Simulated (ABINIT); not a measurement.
# Short convergence ladders for a (001) slab of Sc (cut from a parent of space group no. 194; 2 atoms in the cell)

```xyz
2
Lattice="3.3199 0.0000 0.0000 -1.6600 2.8751 0.0000 0.0000 0.0000 16.6429" Properties=species:S:1:pos:R:3 pbc="T T T"
Sc     1.6600     0.9584     9.6429
Sc     0.0000     1.9168     7.0000
```

Base method: PBE, norm-conserving pseudopotentials (PseudoDojo nc-sr-05 PBE standard) (plane waves; ABINIT).

Base settings: pseudos = [Sc.upf]; ecut = 39 Ha; occopt = 3; tsmear = 0.1 eV; ngkpt = 5 5 1; nshiftk = 1; shiftk = 0 0 0; potentials = PseudoDojo nc-sr-05 PBE standard; nband = 16; kptopt = 1.

The count of work is k-points × plane waves × bands × iterations; it is no time. 

**The vacuum**

The mesh stays at the base's, so the ladder's end is converged at best in this setting alone.

Only quantities that move along the ladder and can be compared are tabulated.

| vacuum between outermost atoms (Å) | free energy less the last step's (meV/atom) | largest difference of a force vector from the last step's (eV/Å) | count of work / last |
|---|---|---|---|
| 3.0 | -636.30 | 0.913 | 0.14 |
| 5.0 | -126.15 | 0.447 | 0.25 |
| 7.0 | -15.57 | 0.108 | 0.32 |
| 10.0 | -0.84 | 0.007 | 0.60 |
| 14.0 | 0.00 | 0.000 | 1.0 |

Smallest vacuum between outermost atoms (Å) that holds the forces within 0.02 eV/Å of the last step, with all finer ones: 10.0; the step before is off by 0.11 eV/Å.

Smallest vacuum between outermost atoms (Å) that holds the free energy within 5 meV/atom of the last step, with all finer ones: 10.0; the step before is off by 16 meV/atom.

**The k-point mesh**

Only quantities that move along the ladder and can be compared are tabulated.

| ngkpt | free energy less the last step's (meV/atom) | largest difference of a force vector from the last step's (eV/Å) | count of work / last |
|---|---|---|---|
| 2 2 1 | -352.27 | 0.193 | 0.028 |
| 4 4 1 | 42.24 | 0.030 | 0.16 |
| 5 5 1 | -13.01 | 0.010 | 0.18 |
| 7 7 1 | 1.58 | 0.000 | 0.29 |
| 10 10 1 | 0.63 | 0.001 | 0.48 |
| 13 13 1 | -0.09 | 0.000 | 0.75 |
| 16 16 1 | 0.00 | 0.000 | 1.0 |

Coarsest ngkpt that holds the forces within 0.02 eV/Å of the last step, with all finer ones: 5 5 1, at 0.18 of the last step's count of work; the step before is off by 0.030 eV/Å.

Coarsest ngkpt that holds the free energy within 1 meV/atom of the last step, with all finer ones: 10 10 1; the step before is off by 1.6 meV/atom.

**The plane-wave cutoff**

The mesh stays at the base's, so the ladder's end is converged at best in this setting alone.

Only quantities that move along the ladder and can be compared are tabulated.

| ecut | free energy less the last step's (meV/atom) | largest difference of a force vector from the last step's (eV/Å) | count of work / last |
|---|---|---|---|
| 20 Ha | 1220.01 | 0.072 | 0.17 |
| 23 Ha | 514.46 | 0.003 | 0.38 |
| 27 Ha | 135.47 | 0.029 | 0.42 |
| 33 Ha | 10.97 | 0.001 | 0.34 |
| 39 Ha | 0.64 | 0.001 | 0.41 |
| 47 Ha | 0.27 | 0.000 | 0.50 |
| 78 Ha | 0.00 | 0.000 | 1.0 |

Coarsest ecut that holds the forces within 0.01 eV/Å of the last step, with all finer ones: 33 Ha, at 0.34 of the last step's count of work; the step before is off by 0.029 eV/Å.

Coarsest ecut that holds the free energy within 2 meV/atom of the last step, with all finer ones: 39 Ha, at 0.41 of the last step's count of work; the step before is off by 11 meV/atom.

On the base run: the starting cell has typed, rounded lattice constants, without a prior relaxation at this level. The slab is cut from that crystal, and its faces are unrelaxed. Its lattice was rescaled by up to half a per cent. Without a gap this mesh is coarse (it stands for a supercell whose shortest in-plane vector is 17 Å).

Left out of this page: 2 runs of the series failed or unconverged; 1 run of the series outside the window shown, repeating another row's setting, or not comparable.
